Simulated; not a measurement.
Start of a relaxation of (GaP)6/(AlAs)2 wurtzite (10-10) superlattice on AlAs (GaP and AlAs held in this type, which need not be the stable form):

```yaml
crystal:
  lattice:
    - [4.04208, 0.00000, 0.00000]
    - [0.00000, 6.64291, 0.00000]
    - [0.00000, 0.00000, 26.59994]
  atoms:
    - { symbol: Ga, position: [0.00000, 0.00000, 0.00000] }
    - { symbol: P, position: [0.00000, 0.37600, 0.00000] }
    - { symbol: Ga, position: [0.50000, 0.50000, 0.04094] }
    - { symbol: P, position: [0.50000, 0.87600, 0.04094] }
    - { symbol: Ga, position: [0.50000, 0.00000, 0.12281] }
    - { symbol: P, position: [0.50000, 0.37600, 0.12281] }
    - { symbol: Ga, position: [0.00000, 0.50000, 0.16375] }
    - { symbol: P, position: [0.00000, 0.87600, 0.16375] }
    - { symbol: Ga, position: [0.00000, 0.00000, 0.24562] }
    - { symbol: P, position: [0.00000, 0.37600, 0.24562] }
    - { symbol: Ga, position: [0.50000, 0.50000, 0.28655] }
    - { symbol: P, position: [0.50000, 0.87600, 0.28655] }
    - { symbol: Ga, position: [0.50000, 0.00000, 0.36843] }
    - { symbol: P, position: [0.50000, 0.37600, 0.36843] }
    - { symbol: Ga, position: [0.00000, 0.50000, 0.40936] }
    - { symbol: P, position: [0.00000, 0.87600, 0.40936] }
    - { symbol: Ga, position: [0.00000, 0.00000, 0.49123] }
    - { symbol: P, position: [0.00000, 0.37600, 0.49123] }
    - { symbol: Ga, position: [0.50000, 0.50000, 0.53217] }
    - { symbol: P, position: [0.50000, 0.87600, 0.53217] }
    - { symbol: Ga, position: [0.50000, 0.00000, 0.61404] }
    - { symbol: P, position: [0.50000, 0.37600, 0.61404] }
    - { symbol: Ga, position: [0.00000, 0.50000, 0.65498] }
    - { symbol: P, position: [0.00000, 0.87600, 0.65498] }
    - { symbol: Al, position: [0.00000, 0.00000, 0.73977] }
    - { symbol: As, position: [0.00000, 0.37600, 0.73977] }
    - { symbol: Al, position: [0.50000, 0.50000, 0.78363] }
    - { symbol: As, position: [0.50000, 0.87600, 0.78363] }
    - { symbol: Al, position: [0.50000, 0.00000, 0.87135] }
    - { symbol: As, position: [0.50000, 0.37600, 0.87135] }
    - { symbol: Al, position: [0.00000, 0.50000, 0.91521] }
    - { symbol: As, position: [0.00000, 0.87600, 0.91521] }
```

Method: PBE (plane waves to 420 eV, PAW). Spin–orbit coupling is left out. Its k-point mesh 6×4×1, Fermi–Dirac width 0.01 eV.

Held fixed: cell quantities a, b, angles; free forces relaxed under 0.02 eV/Å.

Task: What does it relax into, and how much energy is released?

Result: The energy falls by 0.228 eV, and the end has space group Pmc2_1, which the start had and the run cannot lower.

```yaml
crystal:
  lattice:
    - [4.04208, 0.00000, 0.00000]
    - [0.00000, 6.64291, 0.00000]
    - [0.00000, 0.00000, 26.78714]
  atoms:
    - { symbol: Ga, position: [0.00000, 0.00594, 0.99968] }
    - { symbol: P, position: [0.00000, 0.37521, 0.00009] }
    - { symbol: Ga, position: [0.50000, 0.50434, 0.03989] }
    - { symbol: P, position: [0.50000, 0.87592, 0.03883] }
    - { symbol: Ga, position: [0.50000, 0.00432, 0.12222] }
    - { symbol: P, position: [0.50000, 0.37646, 0.12348] }
    - { symbol: Ga, position: [0.00000, 0.50445, 0.16323] }
    - { symbol: P, position: [0.00000, 0.87630, 0.16186] }
    - { symbol: Ga, position: [0.00000, 0.00443, 0.24534] }
    - { symbol: P, position: [0.00000, 0.37634, 0.24678] }
    - { symbol: Ga, position: [0.50000, 0.50439, 0.28648] }
    - { symbol: P, position: [0.50000, 0.87630, 0.28499] }
    - { symbol: Ga, position: [0.50000, 0.00439, 0.36850] }
    - { symbol: P, position: [0.50000, 0.37630, 0.36999] }
    - { symbol: Ga, position: [0.00000, 0.50443, 0.40964] }
    - { symbol: P, position: [0.00000, 0.87634, 0.40820] }
    - { symbol: Ga, position: [0.00000, 0.00445, 0.49175] }
    - { symbol: P, position: [0.00000, 0.37630, 0.49312] }
    - { symbol: Ga, position: [0.50000, 0.50432, 0.53276] }
    - { symbol: P, position: [0.50000, 0.87646, 0.53150] }
    - { symbol: Ga, position: [0.50000, 0.00434, 0.61509] }
    - { symbol: P, position: [0.50000, 0.37592, 0.61615] }
    - { symbol: Ga, position: [0.00000, 0.50594, 0.65530] }
    - { symbol: P, position: [0.00000, 0.87521, 0.65489] }
    - { symbol: Al, position: [0.00000, 0.99225, 0.73904] }
    - { symbol: As, position: [0.00000, 0.36854, 0.74167] }
    - { symbol: Al, position: [0.50000, 0.49421, 0.78495] }
    - { symbol: As, position: [0.50000, 0.86860, 0.78292] }
    - { symbol: Al, position: [0.50000, 0.99421, 0.87003] }
    - { symbol: As, position: [0.50000, 0.36860, 0.87206] }
    - { symbol: Al, position: [0.00000, 0.49225, 0.91594] }
    - { symbol: As, position: [0.00000, 0.86854, 0.91331] }
```
